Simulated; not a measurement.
The reference is Hf in the hcp (Mg type) structure (space group P6_3/mmc, No. 194; a = 3.204 Å, c = 5.073 Å; relaxed with 0.1 eV smearing). Axes: x lies along a and z along c of the hexagonal cell.

(Cell as relaxed with PBE.)

Levels (PAW): PBE (420 eV, spin-orbit coupling left out); r2SCAN (500 eV, spin-orbit coupling left out).

Each level relaxes its own structure.

| base | PBE | r2SCAN |
|---|---|---|
| volume per atom | 22.55 Å³ | 22.36 Å³ |
| lattice parameter a | 3.204 Å | 3.198 Å |
| band gap | zero | zero |

Modification: the symmetric strain tensor [0.0094 -0.0121 0.0019; -0.0121 0.0080 -0.0035; 0.0019 -0.0035 0.0130]; the atoms relax in the strained cell.

```tsv
quantity	PBE	r2SCAN
band gap	zero	zero
energy relative to the base (free energy F)	+9.1 meV/atom	+9.5 meV/atom
stress (xx, yy, zz, yz, xz, xy; compression positive)	(-2.9, -2.7, -3.5, 0.3, -0.2, 1.2) GPa	(-3.1, -2.8, -3.6, 0.4, -0.2, 1.3) GPa
shortest interatomic distance	3.160 Å	3.148 Å
```

PBE's energy relative to the base lies 0.4 meV/atom below r2SCAN's; PBE's shortest interatomic distance lies 0.012 Å above r2SCAN's (0.4 %); the two agree on the band gap. Neither level is exact; r2SCAN is the comparison here, not a measurement.

No phonon test of stability was made. The final runs are not spin-polarised.
